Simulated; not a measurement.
**BAs, response to strain**

Consider BAs in the zinc blende structure (space group F-43m, No. 216).

```xyz
2
Lattice="0.0000 2.4046 2.4046 2.4046 0.0000 2.4046 2.4046 2.4046 0.0000" Properties=species:S:1:pos:R:3 pbc="T T T"
B      0.0000     0.0000     0.0000
As     1.2023     1.2023     1.2023
```

Cartesian axes are those of the cell as printed.

Strains are applied to the cell and any free atomic positions relax; under biaxial strain the out-of-plane vector relaxes too.

Calculations: PBE/PAW, no spin-orbit coupling.

Notes on the quantities. energy relative to the base: free energy F.

```tsv
biaxial strain, plane normal [111], relaxed out of plane (%)	energy relative to the base (meV/atom)
-2.5	20.4
-2.08	13.9
-1.67	8.9
-1.25	?
-0.83	2.2
-0.42	0.6
0	0.0
```

### Question
Fit ΔE = Aε² + Bε³ (ε in %) to the rows shown and predict the withheld row.

### Answer
Least squares on the printed values gives A = 3.05 and B = -0.085 meV/atom (largest residual 0.1 meV/atom); this predicts 4.9 meV/atom, and the run gives 4.9 meV/atom, in agreement.

No phonon test of stability was made.
